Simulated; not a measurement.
Consider the following.

End structure of monolayer 1H MoSe2 under +6 % biaxial strain:

```
CELL_PARAMETERS angstrom
      3.51910     0.00000     0.00000
     -1.75955     3.04763     0.00000
      0.00000     0.00000    22.50000
ATOMIC_POSITIONS crystal
  Mo 0.33333 0.66667 0.50000
  Se 0.66667 0.33333 0.57140
  Se 0.66667 0.33333 0.42860
```

Slab: 3 atoms; k 6x6x1, smearing 0.025 eV, dipole-corrected; single point; on the structure that PBE left under its start's symmetry; no spin, no spin-orbit, no U.

Question: What gap of the slab on its k-mesh does HSE06, at the PBE geometry give?

Answer: 0.99 eV

Question: Estimate the highest filled level below the top vacuum level that HSE06, at the PBE geometry returns for this input.

Answer: 5.74 eV
